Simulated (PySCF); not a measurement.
PySCF 2.14.0, WB97X/def2-svp, df: Cr(S)2(Cl)(OMe) (C[O][Cr](=[S])(=[S])[Cl]), 9 atoms. The geometry is a generated start, not checked to be a minimum at this level.

```yaml
task: energy
method: wb97x
basis: def2-svp
two_electron_scheme: density fitting
mol.max_memory: 3000 MB
mf.max_cycle: 100
mf.init_guess: minao (default)
mf.DIIS: CDIIS (default)
mf.conv_tol: 1e-09 (default)
mf.grids.level: 3 (default)
basis_functions: 128
grid_points: 135168
```

```xyz
9

Cr     0.4234     0.6564     1.1430
S      2.4927     0.7406     1.1052
S     -0.0421    -0.6390     2.6874
Cl    -0.2149     2.5188     1.7476
O     -0.1459     0.0406    -0.2897
C     -0.5472    -0.6802    -1.3787
H     -0.9926    -0.0179    -2.1298
H      0.3183    -1.1920    -1.8183
H     -1.2916    -1.4273    -1.0667
```

Charge 0 and multiplicity 1 are set for this test and not shown to be the ground state.

One run each on 2 threads, 1 BLAS thread. Values of diis_space tried: 3, 5, 8 (default), 12, 20.

### Question
How does the count of Fock builds change with diis_space, and where is it least?

### Answer
Fewest Fock builds, within one of each other: 8 (default) with 20, 12 with 19, 20 with 19. The count rises to 43 at 3. All converge to one solution.

```tsv
diis_space	Fock builds	end
3	43	same solution
5	26	same solution
8 (default)	20	same solution
12	19	same solution
20	19	same solution
```
